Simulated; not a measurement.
K with two functionals, x(Cs) = 0.25, 4 atoms, Cmmm

The parent structure is K in the bcc (W type) structure (space group Im-3m, No. 229; a = 5.2795 Å).

(Cell as relaxed with PBE.)

Levels (PAW, earlier PAW set): PBE (420 eV, without spin-orbit coupling); PBEsol (420 eV, without spin-orbit coupling).

Each level relaxes its own structure.

| base | PBE | PBEsol |
|---|---|---|
| volume per atom | 73.58 Å³ | 70.81 Å³ |
| lattice parameter a | 5.279 Å | 5.212 Å |
| band gap | zero | zero |

Perturbation: Cs replaces 25.0 % of the K, ordered in a cell of 4 atoms (starting symmetry Cmmm) and fully relaxed.

```tsv
quantity	PBE	PBEsol
volume per atom	83.87 Å³	79.57 Å³
band gap	zero	zero
```

PBE's volume per atom lies 4.30 Å³ above PBEsol's (5.4 %); the two agree on the band gap. Neither level is exact; PBEsol is the comparison here, not a measurement.

These are small ordered cells, not random alloys; other orderings at the same x differ. Whether these cells are dynamically stable was not tested. All final runs are without spin polarisation. Under x(Cs) = 0.25, 4 atoms, Cmmm and x(Cs) = 0.25, 4 atoms, Cmmm the cell changed shape so far that it is another structure.
